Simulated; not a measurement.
## Response to strain in SiC

Base system: SiC in the zinc blende structure (space group F-43m, No. 216; a = 4.380 Å). Axes: x, y, z lie along the cube axes.

Strains are applied to the cell and any free atomic positions relax; under biaxial strain the out-of-plane vector relaxes too.

Computed with DFT with PBE, PAW potentials and a 420 eV plane-wave cutoff, no spin-orbit coupling.

Notes on the quantities. pressure: mean of the normal stresses, compression positive.

```json
[
 {"case": "base", "gap character": "indirect, Γ → X", "band gap": "1.37 eV", "pressure": "0.00 GPa"},
 {"case": "biaxial strain +0.61 %, plane normal [001], relaxed out of plane", "gap character": "indirect, Γ → M", "band gap": "1.28 eV", "pressure": "-1.70 GPa"},
 {"case": "isotropic strain −4.37 %", "gap character": "indirect, Γ → X", "band gap": "1.24 eV", "pressure": "36.95 GPa"},
 {"case": "isotropic strain −1.24 %", "gap character": "indirect, Γ → X", "band gap": "1.34 eV", "pressure": "8.56 GPa"},
 {"case": "isotropic strain +5.41 %", "gap character": "indirect, Γ → X", "band gap": "1.50 eV", "pressure": "-24.46 GPa"}
]
```

No phonon test of stability was made. Labels are those of the standard path for the cell's own space group.
